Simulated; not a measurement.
# YN, response to strain

Consider YN in the rock salt structure (space group Fm-3m, No. 225).

```yaml
crystal:
  lattice:
    - [0.00000, 2.45292, 2.45292]
    - [2.45292, 0.00000, 2.45292]
    - [2.45292, 2.45292, 0.00000]
  atoms:
    - { symbol: Y, position: [0.00000, 0.00000, 0.00000] }
    - { symbol: N, position: [0.50000, 0.50000, 0.50000] }
```

Strains are applied to the cell and any free atomic positions relax.

Computed with PBE (PAW, spin-orbit coupling left out).

Candidates:
(a) isotropic strain −2.00 %
(b) isotropic strain −0.50 %
(c) isotropic strain −1.50 %
(d) isotropic strain −2.50 %

Notes on the quantities. energy relative to the base: free energy F.

Order them by energy relative to the base, lowest first.

(b) isotropic strain −0.50 % (+1.7 meV/atom), (c) isotropic strain −1.50 % (+16 meV/atom), (a) isotropic strain −2.00 % (+28 meV/atom), (d) isotropic strain −2.50 % (+45 meV/atom)

Stability against distortions was not tested.
